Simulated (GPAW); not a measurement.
# σxx against uniaxial strain in bcc Mo (space group 229): C11 (GPAW, PBE)

```
CELL_PARAMETERS angstrom
     -1.55608     1.57977     1.57977
      1.55608    -1.57977     1.57977
      1.55608     1.57977    -1.57977
ATOMIC_POSITIONS crystal
  Mo 0.00000 0.00000 0.00000
```

Level of theory: PBE, GPAW PAW datasets PBE (gpaw-data 1.0.1) (plane waves; GPAW). Settings: mode = pw; ecut = 585 eV; xc = PBE; kpts = 38 38 38; mesh shift (steps) = 0 0 0; occupations.name = fermi-dirac; occupations.width = 0.05 eV; nbands = -9; convergence.density = 1e-06 e/electron; convergence.energy = 1e-06 eV/electron; symmetry.symmorphic = false; symmetry.tolerance = 0.0005; maxiter = 100. The cell above is the first row's. The rows stretch one cube axis (x) by the strain ε and hold the other two. Stress is positive in tension. In all rows the k mesh is held.

```
ε (%)  σxx (GPa)
-----  ---------
-1.5           ?
-1.0       -4.66
-0.5       -2.24
0.0         0.09
0.5         2.35
1.0         4.53
1.5         6.65
2.0         8.68
```

Fit σxx of the 7 rows that show it with a parabola. Least squares gives σxx = 0.090 + 4.5962·ε - 0.1505·ε². Residuals (row less fit): -0.003, 0.006, 0.000, 0.000, -0.006, 0.004, 0.000; standard error 0.005 (degrees of freedom: 4). The slope at ε = 0, 4.5962 GPa per cent, gives C11 ≈ 100 × 4.5962 = 460 GPa, for the static lattice.

Predict the withheld σxx at ε = -1.5 from the fit, and compare with the calculation.

σxx = 0.090 + 4.5962 × (-1.5) - 0.1505 × (-1.5)² = -7.143 GPa. The calculation gives -7.14 GPa, which the fit meets to the printed digits. The row lies outside the fitted rows, so this is an extrapolation. From the scatter of the fitted rows alone, a prediction at this place has a standard error of 0.009 GPa, so the miss is 0.3 times that.

Carrying the step between the two nearest rows on in a straight line would have given -7.08, off by 0.06; series whose last step already gives the withheld value aren't shown. The reference cell has the volume at which an earlier scan in this program and functional put its minimum by a fit. The unstrained cell stands at a pressure of -0.09 GPa, and the constants belong to that pressure. Spin polarisation is off. Without a gap such slopes are sensitive to mesh and smearing. Cutoffs and mesh are single choices, not tested for convergence of this quantity. Series with a scatter that would blur these digits, or in which a gap closes, are not shown. Strain series were run only where this level's volume lies within 10 % of a first guess from the measured size.
